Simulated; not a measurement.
**HgTe (model structure, started from the cinnabar type, P3₂21, No. 154, 6 atoms in the cell): properties by level of theory**

```tsv
level (code)	lattice parameter a (Å)	lattice parameter c (Å)
PBE	4.732	10.408
PBEsol	___	___
PBE-D3(BJ)	4.525	10.246
```

Fill in the missing entries.


- PBEsol, lattice parameter a (Å): 4.512
- PBEsol, lattice parameter c (Å): 10.155

The program's density-functional and Hartree–Fock values are scalar-relativistic unless marked +SOC, with PAW data made under PBE.

Computed values are for the static lattice.

A model structure was made by putting elements into a prototype or built by hand; it is no filed structure, need not be a known phase, and can be a saddle point held by its symmetry.
